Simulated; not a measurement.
Here is the system:

End structure of OH on monolayer 1H WS2, one in a 3x3 cell, started at the site 'top S':

```yaml
crystal:
  lattice:
    - [9.56220, 0.00000, 0.00000]
    - [-4.78110, 8.28111, 0.00000]
    - [0.00000, 0.00000, 22.50000]
  atoms:
    - { symbol: W, position: [0.11134, 0.22216, 0.50045] }
    - { symbol: W, position: [0.11113, 0.55533, 0.49994] }
    - { symbol: W, position: [0.11082, 0.88887, 0.49985] }
    - { symbol: W, position: [0.44421, 0.22248, 0.50002] }
    - { symbol: W, position: [0.44444, 0.55556, 0.50000] }
    - { symbol: W, position: [0.44431, 0.88888, 0.49995] }
    - { symbol: W, position: [0.77779, 0.22202, 0.50000] }
    - { symbol: W, position: [0.77768, 0.55541, 0.49977] }
    - { symbol: W, position: [0.77772, 0.88885, 0.49997] }
    - { symbol: S, position: [0.22221, 0.11272, 0.56935] }
    - { symbol: S, position: [0.22240, 0.44523, 0.57001] }
    - { symbol: S, position: [0.22222, 0.77741, 0.56978] }
    - { symbol: S, position: [0.55566, 0.11084, 0.56986] }
    - { symbol: S, position: [0.55620, 0.44520, 0.56983] }
    - { symbol: S, position: [0.55547, 0.77776, 0.56981] }
    - { symbol: S, position: [0.88815, 0.11074, 0.56998] }
    - { symbol: S, position: [0.88884, 0.44446, 0.56973] }
    - { symbol: S, position: [0.88822, 0.77718, 0.56974] }
    - { symbol: S, position: [0.22204, 0.11138, 0.42991] }
    - { symbol: S, position: [0.22223, 0.44405, 0.43024] }
    - { symbol: S, position: [0.22204, 0.77772, 0.43012] }
    - { symbol: S, position: [0.55547, 0.11118, 0.43018] }
    - { symbol: S, position: [0.55521, 0.44427, 0.43002] }
    - { symbol: S, position: [0.55549, 0.77783, 0.43013] }
    - { symbol: S, position: [0.88921, 0.11114, 0.43025] }
    - { symbol: S, position: [0.88886, 0.44405, 0.43008] }
    - { symbol: S, position: [0.88885, 0.77787, 0.43000] }
    - { symbol: O, position: [0.20806, 0.16657, 0.65381] }
    - { symbol: H, position: [0.25647, 0.11063, 0.67415] }
```

Slab: 29 atoms; k 2x2x1, smearing 0.01 eV, dipole-corrected; 1 atoms held, the rest relaxed; no symmetry held; spin-polarised, ending with about 1.0 μB a cell; orders that need a larger cell were not tried, no spin-orbit, no U, no dispersion correction. At the end it is bonded to S. In PBE it is, or lies within 0.03 eV of, the lowest of the starts that converged.

A negative adsorption energy means that the adsorbate is more stable on the surface than in its reference.

Task: What is the computed adsorption energy against H2O(g) − ½ H2(g) (PBE)?

Result: 2.59 eV

Task: Estimate the change of the step from the bottom to the top vacuum level, against the clean slab that PBE returns for this input.

Result: 0.10 eV
